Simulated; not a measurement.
How the smallest direct gap on the k points sampled of ZrO2 (Pbca, No. 61, 24 atoms in the cell; start mp-1190186; a measured phase of this formula has another space group) moves with the method

No measured value is used here.

```csv
level (code),value (eV)
LDA,3.83
PBEsol+SOC,3.87
r²SCAN+SOC,(withheld)
HSE06,5.56
```

Q: Complete the blanks.

A: 
- r²SCAN+SOC, value (eV): 4.46

At these levels the smallest gap is indirect and lower: LDA 3.70, PBEsol+SOC 3.74, r²SCAN+SOC 4.32, HSE06 5.43 eV. Computed values are for a static lattice. Spin–orbit coupling is included only where a level's name says +SOC; with heavier elements it mostly lowers gaps and can invert bands.  Values are at the PBEsol cell. Cutoffs and k meshes differ between the levels. The program's density-functional and Hartree–Fock values are scalar-relativistic unless marked +SOC, with PAW data made under PBE.

A start named mp-… is a Materials Project structure, which need not be a measured phase.
